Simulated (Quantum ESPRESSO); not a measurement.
Worked example: self-consistent single point of YWC2 (Pnma, 16 atoms in the cell) in Quantum ESPRESSO

Method: PBEsol, SSSP 1.1.2 efficiency (PBE) pseudopotentials (plane waves; Quantum ESPRESSO 7.5).

Input as run:

```fortran
&CONTROL
   calculation = 'scf'
   outdir = './out'
   pseudo_dir = './'
   tprnfor = .true.
   tstress = .true.
/
&SYSTEM
   ibrav = 8
   A = 5.832352000
   B = 3.447036000
   C = 10.986680000
   nat = 16
   ntyp = 3
   ecutwfc = 45
   ecutrho = 360
   occupations = 'smearing'
   smearing = 'marzari-vanderbilt'
   degauss = 0.0147
   input_dft = 'pbesol'
/
&ELECTRONS
   conv_thr = 1.0d-10
/
ATOMIC_SPECIES
Y     88.9058  Y_pbe_v1.uspp.F.UPF
W    183.8400  W_pbe_v1.2.uspp.F.UPF
C     12.0110  C.pbe-n-kjpaw_psl.1.0.0.UPF
ATOMIC_POSITIONS {crystal}
Y     0.586110000    0.250000000    0.362550000
Y     0.413890000    0.750000000    0.637450000
Y     0.913890000    0.750000000    0.862550000
Y     0.086110000    0.250000000    0.137450000
W     0.903150000    0.250000000    0.611060000
W     0.096850000    0.750000000    0.388940000
W     0.596850000    0.750000000    0.111060000
W     0.403150000    0.250000000    0.888940000
C     0.659240000    0.250000000    0.747150000
C     0.340760000    0.750000000    0.252850000
C     0.840760000    0.750000000    0.247150000
C     0.159240000    0.250000000    0.752850000
C     0.220990000    0.250000000    0.482490000
C     0.779010000    0.750000000    0.517510000
C     0.279010000    0.750000000    0.982490000
C     0.720990000    0.250000000    0.017510000
K_POINTS {automatic}
4 7 2  0 0 0
```

Output, abridged:

```
     file C.pbe-n-kjpaw_psl.1.0.0.UPF: wavefunction(s)  2S 2P renormalized
     G-vector sticks info
     --------------------
     sticks:   dense  smooth     PW     G-vecs:    dense   smooth      PW
     Sum        2057    1021    299               172093    60717    9553

     bravais-lattice index     =            8
     lattice parameter (alat)  =      11.0215  a.u.
     unit-cell volume          =    1490.5708 (a.u.)^3
     number of atoms/cell      =           16
     number of atomic types    =            3
     number of electrons       =       132.00
     number of Kohn-Sham states=           79
     kinetic-energy cutoff     =      45.0000  Ry
     charge density cutoff     =     360.0000  Ry
     scf convergence threshold =      1.0E-10
     mixing beta               =       0.7000
     number of iterations used =            8  plain     mixing
     Exchange-correlation= PBESOL
                           (   1   4  10   8   0   0   0)

     crystal axes: (cart. coord. in units of alat)
               a(1) = (   1.000000   0.000000   0.000000 )
               a(2) = (   0.000000   0.591020   0.000000 )
               a(3) = (   0.000000   0.000000   1.883748 )

     reciprocal axes: (cart. coord. in units 2 pi/alat)
               b(1) = (  1.000000  0.000000  0.000000 )
               b(2) = (  0.000000  1.691990  0.000000 )
               b(3) = (  0.000000  0.000000  0.530857 )

     ./Y_pbe_v1.uspp.F.UPF
     Pseudo is Ultrasoft + core correction, Zval = 11.0
     Using radial grid of  885 points,  6 beta functions with:
     Q(r) pseudized with  6 coefficients,  rinner =    1.200   1.200   1.200
                                                       1.200   1.200

     ./W_pbe_v1.2.uspp.F.UPF
     Pseudo is Ultrasoft + core correction, Zval = 14.0
     Using radial grid of  923 points,  8 beta functions with:
     Q(r) pseudized with  6 coefficients,  rinner =    1.350   1.350   1.350
   [... lines left out ...]
        10        C      tau(  10) = (   0.3407600   0.4432649   0.4763056  )
        11        C      tau(  11) = (   0.8407600   0.4432649   0.4655683  )
        12        C      tau(  12) = (   0.1592400   0.1477550   1.4181795  )
        13        C      tau(  13) = (   0.2209900   0.1477550   0.9088895  )
        14        C      tau(  14) = (   0.7790100   0.4432649   0.9748583  )
        15        C      tau(  15) = (   0.2790100   0.4432649   1.8507633  )
        16        C      tau(  16) = (   0.7209900   0.1477550   0.0329844  )

     number of k points=    24  Marzari-Vanderbilt smearing, width (Ry)=  0.0147
                       cart. coord. in units 2pi/alat
        k(    1) = (   0.0000000   0.0000000   0.0000000), wk =   0.0357143
        k(    2) = (   0.0000000   0.0000000  -0.2654283), wk =   0.0357143
        k(    3) = (   0.0000000   0.2417129   0.0000000), wk =   0.0714286
   [... 21 lines left out ...]

     Dense  grid:   172093 G-vectors     FFT dimensions: (  72,  40, 128)

     Smooth grid:    60717 G-vectors     FFT dimensions: (  48,  30,  90)

     Initial potential from superposition of free atoms

     starting charge     131.5804, renormalised to     132.0000

     negative rho (up, down):  4.227E-01 0.000E+00
     Self-consistent Calculation

     iteration #  1     ecut=    45.00 Ry     beta= 0.70
     Davidson diagonalization with overlap
     ethr =  1.00E-02,  avg # of iterations =  2.0

     negative rho (up, down):  4.272E-01 0.000E+00

     total energy              =   -1126.99543869 Ry
     estimated scf accuracy    <       5.12499383 Ry

     iteration #  2     ecut=    45.00 Ry     beta= 0.70
     Davidson diagonalization with overlap
     ethr =  3.88E-03,  avg # of iterations =  4.4

     negative rho (up, down):  4.402E-01 0.000E+00

     total energy              =   -1125.39873578 Ry
     estimated scf accuracy    <      29.19628765 Ry

     iteration #  3     ecut=    45.00 Ry     beta= 0.70
     Davidson diagonalization with overlap
     ethr =  3.88E-03,  avg # of iterations =  3.8

     negative rho (up, down):  4.392E-01 0.000E+00

     total energy              =   -1129.62611877 Ry
     estimated scf accuracy    <       2.13617992 Ry

   [... 11 blocks of this kind left out ...]

     iteration # 15     ecut=    45.00 Ry     beta= 0.70
     Davidson diagonalization with overlap
     ethr =  3.10E-13,  avg # of iterations =  4.5

     negative rho (up, down):  4.414E-01 0.000E+00

     total energy              =   -1129.90589541 Ry
     estimated scf accuracy    <          2.0E-10 Ry

     iteration # 16     ecut=    45.00 Ry     beta= 0.70
     Davidson diagonalization with overlap
     ethr =  1.50E-13,  avg # of iterations =  2.0

     negative rho (up, down):  4.414E-01 0.000E+00
     End of self-consistent calculation

          k = 0.0000 0.0000 0.0000 (  7571 PWs)   bands (ev):

   -59.7699 -59.7699 -59.7618 -59.7618 -27.0116 -27.0001 -26.9902 -26.9764
   -24.1783 -24.1750 -24.0328 -24.0317 -24.0316 -24.0304 -24.0131 -24.0095
   -23.9914 -23.9901 -23.9839 -23.9831  -7.3334  -7.2735  -7.2619  -7.2224
    -7.1976  -7.0813  -7.0311  -6.9855  -6.9416  -6.9130  -6.8957  -6.8650
     2.1438   3.0781   3.6332   4.0570   4.2779   4.9455   5.0603   5.1204
     8.4130   8.6502   9.7046   9.7131   9.7253  10.2987  10.3601  10.6240
    10.6499  10.7920  10.8348  10.8953  10.9861  11.1789  11.2258  11.5104
    11.9533  12.0958  12.6169  13.2432  13.4141  13.4512  13.9424  14.1993
    14.3938  14.4429  14.8391  15.7313  15.7983  16.2512  16.4410  16.4815
    16.6164  16.6283  16.6589  16.8138  16.9918  17.0632  17.2587

          k = 0.0000 0.0000-0.2654 (  7564 PWs)   bands (ev):

   -59.7699 -59.7699 -59.7618 -59.7618 -27.0075 -27.0075 -26.9816 -26.9816
   -24.1767 -24.1767 -24.0321 -24.0321 -24.0310 -24.0310 -24.0115 -24.0115
   -23.9907 -23.9907 -23.9834 -23.9834  -7.3116  -7.3116  -7.2504  -7.2504
    -7.1224  -7.1224  -7.0092  -7.0092  -6.9316  -6.9316  -6.8761  -6.8761
     2.4606   2.4606   4.1391   4.1391   4.4748   4.4748   5.0509   5.0509
     8.7365   8.7365   9.3600   9.3600  10.2614  10.2614  10.5398  10.5398
    10.5819  10.5819  10.7821  10.7821  11.0178  11.0178  11.2979  11.2979
    12.6182  12.6182  12.8070  12.8070  12.9709  12.9709  14.1668  14.1668
    14.7123  14.7123  15.3955  15.3955  15.8275  15.8275  16.1887  16.1887
    16.2678  16.2678  17.0215  17.0215  17.2436  17.2436  17.9570

   [... 22 blocks of this kind left out ...]

     the Fermi energy is    14.5599 ev

!    total energy              =   -1129.90589541 Ry
     estimated scf accuracy    <          1.6E-11 Ry
     smearing contrib. (-TS)   =      -0.00056608 Ry
     internal energy E=F+TS    =   -1129.90532934 Ry

     The total energy is F=E-TS. E is the sum of the following terms:
     one-electron contribution =    -154.35859491 Ry
     hartree contribution      =     141.37959115 Ry
   [... lines left out ...]
     atom    5 type  2   force =    -0.00904580    0.00000000    0.00193426
     atom    6 type  2   force =     0.00904580    0.00000000   -0.00193426
     atom    7 type  2   force =     0.00904580    0.00000000    0.00193426
     atom    8 type  2   force =    -0.00904580   -0.00000000   -0.00193426
     atom    9 type  3   force =     0.00305435   -0.00000000   -0.00324599
     atom   10 type  3   force =    -0.00305435    0.00000000    0.00324599
     atom   11 type  3   force =    -0.00305435    0.00000000   -0.00324599
     atom   12 type  3   force =     0.00305435    0.00000000    0.00324599
     atom   13 type  3   force =    -0.01173473    0.00000000   -0.00596077
     atom   14 type  3   force =     0.01173473    0.00000000    0.00596077
     atom   15 type  3   force =     0.01173473    0.00000000   -0.00596077
     atom   16 type  3   force =    -0.01173473    0.00000000    0.00596077

     Total force =     0.034281     Total SCF correction =     0.000006

     negative rho (up, down):  4.414E-01 0.000E+00
          total   stress  (Ry/bohr**3)                   (kbar)     P=     -163.68
  -0.00115652   0.00000000   0.00000000         -170.13        0.00        0.00
   0.00000000  -0.00103921   0.00000000            0.00     -152.87        0.00
   0.00000000   0.00000000  -0.00114238            0.00        0.00     -168.05

   JOB DONE.
```

The run converged in 16 iterations.

The starting cell comes from a database of computed structures (which also holds hypothetical and non-ambient phases and stackings), without a prior relaxation at this level. Its lattice was rescaled by a random factor within 2.5 % of one. Spin polarisation is off. With a pressure of about -16 GPa the cell is away from its equilibrium volume at this level.

Cost on one core of a shared machine: roughly 9 min.
